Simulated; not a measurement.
Here is the system:

```
CELL_PARAMETERS angstrom
      3.09373     0.00000     0.00000
     -1.54687     2.74203     0.00000
      0.00000     0.00000    12.16965
ATOMIC_POSITIONS crystal
  W  0.33297 0.66593 0.25000
  W  0.66703 0.33407 0.75000
  S  0.33510 0.67020 0.61989
  S  0.66490 0.32980 0.11989
  S  0.66490 0.32980 0.38011
  S  0.33510 0.67020 0.88011
```

No spin polarisation.

Method: PBE-D3(BJ), PAW, cutoff 420 eV, scalar-relativistic without spin-orbit coupling, earlier PAW set. Settings: 12×12×3 k-points, 0.05 eV Fermi–Dirac smearing.

Problem. Predict the electron mass and smallest direct gap.

Solution. 
```json
{
  "electron_mass": "0.48 mₑ along x, 0.52 mₑ along y, 0.45 mₑ along z (off the special points)",
  "smallest_direct_gap": "1.94 eV"
}
```

Spin-orbit coupling, missing from the scalar runs, can matter with W. Load acts through the strain it causes; cell and atoms are relaxed under it. Masses are band curvatures over ±0.01 Å⁻¹ around the edge. Beyond what the load breaks, stability against distortions was not tested. The cell was made from WS2 in the 2H-MoS2 type structure (space group P6_3/mmc, No. 194; layered, stacked along the Cartesian z axis) by this change: uniaxial stress, 5 GPa compression along x.
